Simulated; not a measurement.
Start from YN in the rock salt structure (space group Fm-3m, No. 225).

```xyz
2
Lattice="0.0000 2.4281 2.4281 2.4281 0.0000 2.4281 2.4281 2.4281 0.0000" Properties=species:S:1:pos:R:3 pbc="T T T"
Y      0.0000     0.0000     0.0000
N      2.4281     2.4281     2.4281
```

Cartesian axes are those of the cell as printed.

Calculations: plane-wave PAW DFT at the PBEsol level (unnamed code 420 eV), no SOC.

Before the change:

* **Volume per atom**: 14.31 Å³
* **Band gap**: 0.08 eV

Perturbation: compressive biaxial strain of 0.50 % in the plane normal to [001], as in epitaxy on a mismatched substrate; the out-of-plane cell vector and the atoms relax.

How does this affect the energy relative to the base, volume per atom and band gap?

The energy goes up by 0.9 meV/atom; the volume per atom shrinks by 0.109 Å³ (14.31 Å³ → 14.21 Å³); the band gap narrows from 0.08 eV to 0.04 eV.

No phonon test of stability was made. All final runs are without spin polarisation. Both gaps are close to the width of the smearing (0.05 eV). The small gap of YN can change with the level of theory.
